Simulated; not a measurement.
Start from ZnSnP₂ in the chalcopyrite structure (space group I-42d, No. 122; a = 5.7024 Å, c = 11.4360 Å).

Levels (PAW, earlier PAW set): PBE (420 eV, scalar-relativistic without spin-orbit coupling); r2SCAN (500 eV, no spin-orbit coupling); HSE06 (420 eV, scalar-relativistic without spin-orbit coupling); PBE+SOC (420 eV, spin-orbit coupling included).

One geometry, relaxed with PBE, under each level:

The valence-band top lists the three highest levels at Γ (Kramers pairs under SOC), from the VBM.

| level | band gap | lowest conduction level above the VBM at special points | valence-band top at Γ | electron mass | pressure |
|---|---|---|---|---|---|
| PBE | 0.68 eV | Γ 0.68 eV; X 1.05 eV; M 1.38 eV; G 1.39 eV | 0.00, 0.00, 0.00 eV | 0.061 mₑ along c, 0.058 mₑ across (at Γ) | 0.00 GPa |
| r2SCAN | (withheld) | (withheld) | – | – | (withheld) |
| HSE06 | 1.50 eV | Γ 1.50 eV; X 1.80 eV; M 2.07 eV | – | – | – |
| PBE+SOC | 0.65 eV | Γ 0.65 eV; X 1.02 eV; M 1.36 eV; G 1.35 eV | 0.00, 0.00, -0.08 eV | 0.061 mₑ along c, 0.058 mₑ across (at Γ) | -0.03 GPa |

Q: Give the withheld r2SCAN results.

A: 
- r2SCAN, band gap: 1.08 eV
- r2SCAN, lowest conduction level above the VBM at special points: Γ 1.08 eV; X 1.36 eV; M 1.61 eV; G 1.69 eV
- r2SCAN, pressure: -1.98 GPa

Single points use the geometry relaxed with PBE. Their cutoffs differ, which shifts pressures a little. The spin-orbit shifts are approximate. Masses are band curvatures over ±0.01 Å⁻¹ around the edge. Stability against distortions was not tested.
